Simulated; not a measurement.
Band offsets of CdS less ZnS at a (10-10) junction, both in the wurtzite type (ZnS held in this type, which need not be the stable form) on the lattice of CdS (this stretches ZnS strongly in the plane, to a tension of 8.0 and 9.5 GPa along the two axes, so the offsets aren't those of unstrained ZnS), plain interfaces, from a 4/4 superlattice relaxed at PBE. Every level ran on that geometry; hybrids on coarser meshes.

Methods: PBE (plane waves to 420 eV, PAW); r2SCAN (plane waves to 500 eV, PAW); HSE06 (plane waves to 420 eV, PAW). Geometries and values that name no level are of the first. No spin–orbit coupling; PBE gaps are too small against experiment. Its k-point mesh 6×4×1, Fermi–Dirac width 0.01 eV. HSE06 ran on meshes of its own (5×3×3, 4×3×1); its edges and gaps are taken over the mesh and over extra points off it, mostly where PBE has its edges.

| level | valence offset (eV) | conduction offset (eV) | alignment |
|---|---|---|---|
| PBE | -0.15 | -0.19 | type II |
| r2SCAN | -0.18 | -0.25 | type II |
| HSE06 edges, PBE line-up | ___ | ___ | ___ |
| HSE06 | ___ | ___ | – |

Q: Fill in the missing entries.

A: 
- HSE06 edges, PBE line-up, valence offset (eV): -0.12
- HSE06 edges, PBE line-up, conduction offset (eV): -0.26
- HSE06 edges, PBE line-up, alignment: type II
- HSE06, valence offset (eV): -0.14
- HSE06, conduction offset (eV): -0.29

Against the last row, PBE's valence offset differs by -0.01 eV and its conduction offset by +0.10 eV (PBE less that row).
